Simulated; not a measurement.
Consider KNbO$_{3}$ in the cubic perovskite structure (space group Pm-3m, No. 221; a = 3.9865 Å).

Level of theory: PBEsol, without spin-orbit coupling.

Carriers are added at fixed cell with a uniform background; the Fermi–Dirac width is that of 300 K.

One change was made to it. Results:

The Fermi level relative to the doped band's edge (positive inside the band; to 0.05 eV) is +0.10 eV; the gap character is still indirect, R → Γ; the gap between the host's bands increases by 0.10 eV, from 1.53 eV to 1.63 eV.

Name the change that was made.
A) holes 5.0×10^21 cm⁻³
B) holes 3.0×10^21 cm⁻³
C) electrons 7.0×10^21 cm⁻³
D) electrons 3.0×10^21 cm⁻³
E) electrons 5.0×10^21 cm⁻³

B, holes 3.0×10^21 cm⁻³. For comparison, the gap between the host's bands in the other runs: electrons 3.0×10^21 cm⁻³ gives 1.70 eV; electrons 5.0×10^21 cm⁻³ gives 1.80 eV; electrons 7.0×10^21 cm⁻³ gives 1.91 eV; holes 5.0×10^21 cm⁻³ gives 1.69 eV.

Charged cell with a jellium background: band edges are those of the host's band count, energies are not comparable with the neutral cell, and many-body gap narrowing is missing. Stability against distortions was not tested. Many cubic perovskites are stable only at high temperature; tilts and polar distortions were not tested. This is not the structure that KNbO3 has at room temperature and ambient pressure.
